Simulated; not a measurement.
Smallest direct gap on the k points sampled of ZrGeO₃ (model structure, started from the PbTiO3 type, P4mm, No. 99, 5 atoms in the cell) at several levels of theory

No measured value is used here.

```json
[
 {"level (code)": "LDA", "value (eV)": "2.23"},
 {"level (code)": "PBEsol", "value (eV)": "2.22"},
 {"level (code)": "PBEsol+SOC", "value (eV)": "?"},
 {"level (code)": "r²SCAN", "value (eV)": "2.54"},
 {"level (code)": "r²SCAN+SOC", "value (eV)": "2.49"},
 {"level (code)": "HSE06", "value (eV)": "3.48"},
 {"level (code)": "HSE06+SOC", "value (eV)": "?"},
 {"level (code)": "PBE0", "value (eV)": "4.19"}
]
```

Question: Fill in the missing entries.

Answer: 
- PBEsol+SOC, value (eV): 2.17
- HSE06+SOC, value (eV): 3.43

At these levels the smallest gap is indirect and lower: LDA 1.43, PBEsol 1.39, PBEsol+SOC 1.39, r²SCAN 1.65, r²SCAN+SOC 1.65, HSE06 2.30, HSE06+SOC 2.30, PBE0 2.99 eV. Computed values are for a static lattice. Spin–orbit coupling is included only where a level's name says +SOC; with heavier elements it mostly lowers gaps and can invert bands.  Values are at the PBEsol cell. Cutoffs and k meshes differ between the levels. The program's density-functional and Hartree–Fock values are scalar-relativistic unless marked +SOC, with PAW data made under PBE.

A model structure was made by putting elements into a prototype or built by hand; it is no filed structure, need not be a known phase, and can be a saddle point held by its symmetry.
